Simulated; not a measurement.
Base system: Al₂Au (space group Fm-3m, No. 225; a = 6.003 Å; relaxed with 0.1 eV smearing). Axes: x, y, z lie along the cube axes.

Structures relaxed with PBEsol, PAW, 420 eV (scalar-relativistic without spin-orbit coupling).

Base:

Simulated powder pattern, Cu Kα, λ = 1.54184 Å (kinematic, ideal powder, no thermal factors, no anomalous dispersion; the 8 strongest lines at most, above 2 %, up to 2θ = 90°):

```
2θ (°)  I/Imax (%)    hkl
------  ----------  -----
25.70          100  (111)
29.77           27  (200)
42.60           65  (220)
50.42           50  (311)
61.82           11  (400)
68.08           21  (331)
77.97           22  (422)
83.72           16  (511)
```

One thing is altered: biaxial strain +2.00 %, plane normal [001], relaxed out of plane (Cartesian); in-plane vectors clamped, the third vector and the atoms free.

**Question.** Predict the new powder pattern.

**Answer.** 
Simulated powder pattern, Cu Kα, λ = 1.54184 Å (kinematic, ideal powder, no thermal factors, no anomalous dispersion; the 8 strongest lines at most, above 2 %, up to 2θ = 90°):

```csv
2θ (°),I/Imax (%),hkl
25.57,100,(111)
29.17,19,(200)
41.72,23,(220)
42.69,42,(202)
49.58,34,(311)
51.27,16,(113)
68.16,13,(313)
76.84,15,(422)
```

The indices refer to the base's conventional cell; one index is shown for lines that coincide. The space group is now I4/mmm (No. 139).

Stability against distortions was not tested.
